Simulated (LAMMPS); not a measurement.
Liquid CdTe at 1890 K and zero pressure, started from the melt, with several potentials, in cells of 216 atoms (bond-order CdZnTe_v2.bop.table) and 4096 atoms (the other two). A small periodic cell lowers the self-diffusion coefficient of a liquid, so the bond-order value is held down more than the others. It still lies above that of CdTeZnSeHgS0.sw, while its near tie with CdTe.sw can't be taken as agreement.

Interatomic potentials used:
- CdTe.sw: classical MD, pair style sw, file CdTe.sw (LAMMPS); Wang, Stroud and Markworth, Phys Rev B, 40, 3129 (1989).
- CdTeZnSeHgS0.sw: classical MD, pair style sw, file CdTeZnSeHgS0.sw (LAMMPS); Zhou, Ward, Martin, van Swol, Cruz-Campa, and D. Zubia, Phys. Rev. B, 88, 085309 (2013).
- bond-order CdZnTe_v2.bop.table: classical MD, pair style bop, file CdZnTe_v2.bop.table (LAMMPS); Ward, Zhou, Wong, and Doty, J. Mol. Model., 19, 5469 (2013)

```tsv
potential	state	volume	first peak of g(r), Cd-Te	coordination number of Cd by Te	self-diffusion coefficient of Cd (not corrected for cell size)	mean frequency of the velocity spectrum (diffusive part included)	rough cost (ms per atom and simulated ps)
bond-order CdZnTe_v2.bop.table	liquid	41.2 ± 0.2 Å³/atom	2.97 Å, height 3.6	3.78 (counted to 3.98 Å)	(1.5 ± 0.1) × 10^-4 cm²/s	2.2 THz	10 to 30
CdTe.sw	liquid	40.84 ± 0.07 Å³/atom	2.96 Å, height 2.5	3.68 (counted to 4.06 Å)	(1.55 ± 0.02) × 10^-4 cm²/s	2.0 THz	1 to 3
CdTeZnSeHgS0.sw	liquid	38.93 ± 0.03 Å³/atom	2.95 Å, height 3.4	3.81 (counted to 3.94 Å)	(1.26 ± 0.03) × 10^-4 cm²/s	2.5 THz	1 to 3
```

Costs are rough: whole-run CPU time with set-up and analysis, from shared machines, in bands a factor of about three wide.

Caution (row bond-order CdZnTe_v2.bop.table): a run this short can hold a crystal over, or a liquid under, the potential's own melting point, which these runs don't give.

Caution: the real compound melts congruently only under the pressure of its own vapour and loses its more volatile element when open.

States go by the mean squared displacement: a species diffuses where it passes 1.5 Å², still rises and gives D over 1e-6 cm²/s; a crystal has left its structure where atoms lie 0.35 Å off their sites on average or a cubic box changes its shape by 3 %, or the axial ratios of another lie 8 % off the starting cell's, which the potential's own relaxation can also do.

Errors of D are the spread over four groups of atoms in one short run; a floor of about 5 %, a picked value, is safer.

Uncertainties are statistical and leave out the potential's own error.
